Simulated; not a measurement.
Partial pair distribution functions of a relaxed model of amorphous indium oxide (In₂₄O₃₆), broadened by 0.06 Å; density 6.30 g/cm³. Level of theory: PBE, scalar-relativistic without spin-orbit coupling (plane waves to 420 eV, PAW).

A CHGNet melt-quench gave the starting glass, which DFT then relaxed. O atoms were pushed apart under 1.9 Å during the dynamics, to hinder bonds among them. The hot cell started wider than the set density and was brought back towards it in steps. It is the lowest in DFT energy of 2 quenches. It is a model cell: composition and starting density were chosen by hand, and all elements were melted together. No dispersion term was used. Its density started from a set value of 6.28 and ended at 6.30 g/cm³. The quench (nominally 180 K/ps over its main leg) was far faster than any real one, so the model tends to hold more defects than a real film. A cell of this size samples the disorder only roughly. The volume was free in the relaxation, at fixed shape. Stress components on the final sampling reach 1.4 GPa.

```tsv
r (Å)	g In-O	g In-In	g O-O
1.85	0.01	0.00	0.00
1.95	0.43	0.00	0.00
2.05	4.45	0.00	0.00
2.15	8.73	0.00	0.00
2.25	4.80	0.00	0.00
2.35	1.94	0.00	0.00
2.45	0.74	0.00	0.01
2.55	0.29	0.00	0.22
2.65	0.13	0.00	0.58
2.75	0.07	0.00	1.37
2.85	0.07	0.00	2.13
2.95	0.10	0.15	2.13
3.05	0.13	0.59	2.42
3.15	0.27	0.99	2.47
3.25	0.52	3.05	1.95
3.35	0.41	3.03	1.83
3.45	0.34	1.87	2.04
3.55	0.56	2.57	1.46
3.65	0.78	2.49	0.95
3.75	0.83	2.25	0.69
3.85	0.64	1.60	0.89
3.95	0.68	1.50	0.66
4.05	1.05	1.21	0.77
4.15	1.34	0.80	0.89
4.25	1.43	0.82	0.79
4.35	1.34	0.83	0.56
4.45	1.16	0.31	0.48
4.55	1.20	0.19	0.48
4.65	1.54	0.62	0.42
4.75	1.53	0.85	0.46
```

Within 2.72 Å each In has 5.33 O neighbours on average.
